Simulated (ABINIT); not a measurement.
## ABINIT run on WO2F (C2/c, 8 atoms in the cell): self-consistent single point

Method: PBEsol, norm-conserving pseudopotentials (PseudoDojo nc-sr-04 PBEsol standard) (plane waves; ABINIT 10.0.3).

The input file:

```
# WO2F, PseudoDojo nc-sr-04 PBEsol standard
pp_dirpath "./"
pseudos "W.upf, O.upf, F.upf"
acell 10.4516276360 10.4516276360 10.1329190596
rprim
         0.8750284289   -0.4840715326    0.0000000000
         0.8750284289    0.4840715326    0.0000000000
        -0.5535964546   -0.0000000000    0.8327850656
natom 8
ntypat 3
znucl 74 8 9
typat 1 1 2 2 2 2 3 3
xcart
         4.5727356548   -2.5296677038    0.0000000000
         1.7679616218    2.5296677038    4.2192718318
         0.3054154465   -0.0403734966    6.2405561956
        12.3759791066    0.0403734966    2.1979874681
         9.5712050736   -0.0403734966    6.4172592999
         3.1101894795    0.0403734966    2.0212843637
         4.9383102601    2.3482399361    6.3289077477
         7.7430842931   -2.3482399361    2.1096359159
ecut 1143 eV
ixc -116133
occopt 7
tsmear 0.00499791
nband 42
kptopt 1
ngkpt 4 4 4
nshiftk 1
shiftk 0 0 0
nstep 100
tolvrs 1.0e-12
prtwf 0
prtden 0
prtvol 1
enunit 1
```

Output (repeated stretches shortened):

```
 Symmetries : space group C2/c (# 15); Bravais mC (1-face-center monocl.)

 -outvars: echo values of preprocessed input variables --------
            acell      1.0451627636E+01  1.0451627636E+01  1.0132919060E+01 Bohr
             ecut      4.20044789E+01 Hartree
           enunit           1
              ixc     -116133
         kptrlatt        4    0    0      0    4    0      0    0    4
          kptrlen      4.04746833E+01
            natom           8
            nband          42
            ngfft          64      64      60
             nkpt          24
            nstep         100
             nsym           4
           ntypat           3
           occopt           7
            rprim      8.7502842890E-01 -4.8407153260E-01  0.0000000000E+00
                       8.7502842890E-01  4.8407153260E-01  0.0000000000E+00
                      -5.5359645460E-01 -0.0000000000E+00  8.3278506560E-01
          spgroup          15
           tolvrs      1.00000000E-12
           tsmear      4.99791000E-03 Hartree
            typat      1  1  2  2  2  2  3  3
             xred      5.0000000000E-01 -4.4075160188E-12 -4.9913267963E-12
                      -4.4075021410E-12  5.0000000000E-01  5.0000000000E-01
                       2.4749000001E-01  2.3951000000E-01  7.3952999999E-01
                       7.5250999999E-01  7.6048999999E-01  2.6047000000E-01
                       7.6048999999E-01  7.5250999999E-01  7.6047000000E-01
                       2.3951000000E-01  2.4749000001E-01  2.3952999999E-01
                       2.6793000001E-01  7.3206999998E-01  7.5000000000E-01
                       7.3206999998E-01  2.6793000001E-01  2.5000000000E-01
            znucl       74.00000    8.00000    9.00000

== DATASET  1 ==================================================================

 Real(R)+Recip(G) space primitive vectors, cartesian coordinates (Bohr,Bohr^-1):
 R(1)=  9.1454713 -5.0593354  0.0000000  G(1)=  0.0546719 -0.0988272  0.0363433
 R(2)=  9.1454713  5.0593354  0.0000000  G(2)=  0.0546719  0.0988272  0.0363433
 R(3)= -5.6095481  0.0000000  8.4385437  G(3)=  0.0000000  0.0000000  0.1185039
 Unit cell volume ucvol=  7.8090295E+02 bohr^3
 Angles (23,13,12)=  1.18973997E+02  1.18973997E+02  5.79033193E+01 degrees

 getcut: wavevector=  0.0000  0.0000  0.0000  ngfft=  64  64  60
         ecut(hartree)=     42.004   => boxcut(ratio)=   2.02957

12 -116133 3 -1 1396                          pspcod,pspxc,lmax,lloc,mmax
     nproj     2     2     2     2

12 -116133 2 -1 936                           pspcod,pspxc,lmax,lloc,mmax
     nproj     2     2     1     0

12 -116133 2 -1 832                           pspcod,pspxc,lmax,lloc,mmax
     nproj     2     2     1     0

   3.81085600E+03                                ecore*ucvol(ha*bohr**3)

_setup2: Arith. and geom. avg. npw (full set) are   10151.391   10151.386

--- !BeginCycle
solver: {iscf: 7, nstep: 100, nline: 4, wfoptalg: 0, }
tolerances: {tolvrs: 1.00E-12, }
...

     iter   Etot(hartree)      deltaE(h)  residm     vres2
 ETOT  1  -265.90143213734    -2.659E+02 4.361E-01 3.771E+03
 ETOT  2  -263.66295476886     2.238E+00 1.485E-01 1.662E+04
 ETOT  3  -266.82099900003    -3.158E+00 3.583E-02 4.862E+02
 ETOT  4  -266.85570717518    -3.471E-02 8.032E-02 2.214E+02
 ETOT  5  -266.86200048821    -6.293E-03 1.710E-02 1.584E+02
 ETOT  6  -266.87897420584    -1.697E-02 1.280E-02 9.316E+00
   [... 6 lines left out ...]
 ETOT 13  -266.87995937698    -8.924E-11 3.153E-04 9.069E-09
 ETOT 14  -266.87995937697     1.074E-11 2.797E-04 5.809E-10
 ETOT 15  -266.87995937699    -1.336E-11 1.704E-04 2.947E-11
 ETOT 16  -266.87995937698     9.095E-12 1.274E-04 2.958E-12
 ETOT 17  -266.87995937698    -2.501E-12 9.095E-05 5.476E-13

 At SCF step   17       vres2   =  5.48E-13 < tolvrs=  1.00E-12 =>converged.

 Cartesian components of stress tensor (hartree/bohr^3)
  sigma(1 1)=  9.76653506E-05  sigma(3 2)=  0.00000000E+00
  sigma(2 2)=  7.21452521E-05  sigma(3 1)=  1.64567151E-05
  sigma(3 3)=  8.65388617E-05  sigma(2 1)=  0.00000000E+00

 ----iterations are completed or convergence reached----

 reduced coordinates (array xred) for    8 atoms
       0.499999999996     -0.000000000004     -0.000000000005
      -0.000000000004      0.499999999996      0.499999999995
       0.247490000006      0.239509999997      0.739529999993
       0.752509999986      0.760489999994      0.260469999997
       0.760489999994      0.752509999986      0.760469999997
       0.239509999997      0.247490000006      0.239529999993
       0.267930000009      0.732069999982      0.749999999995
       0.732069999982      0.267930000009      0.249999999995
 cartesian forces (eV/Angstrom) at end:
    1     -0.00000000000000    -0.00000000000000    -0.00000000000000
    2     -0.00000000000000    -0.00000000000000    -0.00000000000000
    3      0.02800616646601     0.01269889286538     0.03288263203099
    4     -0.02800616646601    -0.01269889286538    -0.03288263203099
    5     -0.02800616646601     0.01269889286538    -0.03288263203099
    6      0.02800616646601    -0.01269889286538     0.03288263203099
    7     -0.00000000000000     0.06503942397677    -0.00000000000000
    8      0.00000000000000    -0.06503942397677     0.00000000000000
 frms,max,avg= 2.6273999E-02 6.5039424E-02   0.000E+00  0.000E+00  0.000E+00 e/A
 length scales= 10.451627636000 10.451627636000 10.132919059600 bohr
              =  5.530763137641  5.530763137641  5.362109822828 angstroms
 Fermi (or HOMO) energy (eV) =   5.72729   Average Vxc (eV)=  -9.72147
 Eigenvalues (   eV  ) for nkpt=  24  k points:
 kpt#   1, nband= 42, wtk=  0.01563, kpt=  0.0000  0.0000  0.0000 (reduced coord)
 -70.48227  -70.48067  -34.85124  -34.79048  -34.78463  -34.77308  -34.70439  -34.70432
 -20.39204  -19.74959  -14.48592  -13.93599  -12.59713  -12.59530   -4.82360   -3.40641
  -3.11473   -2.56497   -2.56198   -2.46945   -1.79468   -1.18960   -1.18253    1.11785
   1.11862    1.39563    1.40828    1.46998    2.19173    2.52012    2.52328    3.56957
   4.50203    4.51362    4.66806    6.98640    8.54723    8.56530    9.55737    9.89715
  10.05687   12.19235
 prteigrs : prtvol=0 or 1, do not print more k-points.

--- !EnergyTerms
comment             : Components of total free energy in Hartree
kinetic             :  1.16637582335244E+02
hartree             :  8.26484287248168E+01
xc                  : -6.00435319847898E+01
Ewald energy        : -1.49548120269619E+02
psp_core            :  4.88006354742071E+00
local_psp           : -2.71151856200786E+02
non_local_psp       :  9.69809054025957E+00
internal            : -2.66879343307454E+02
'-kT*entropy'       : -6.16069526322637E-04
total_energy        : -2.66879959376980E+02
total_energy_eV     : -7.26217301914821E+03
band_energy         : -3.28927280267570E+01
...

-Cartesian components of stress tensor (GPa)         [Pressure= -2.5140E+00 GPa]
- sigma(1 1)=  2.87341334E+00  sigma(3 2)=  0.00000000E+00
- sigma(2 2)=  2.12258624E+00  sigma(3 1)=  4.84173192E-01
- sigma(3 3)=  2.54606078E+00  sigma(2 1)=  0.00000000E+00

 Calculation completed.
```

The run converged in 17 iterations.

The starting cell comes from a database of computed structures (which also holds hypothetical and non-ambient phases and stackings), without a prior relaxation at this level. Spin polarisation is off.

Cost on one core of a shared machine: roughly 8 min.
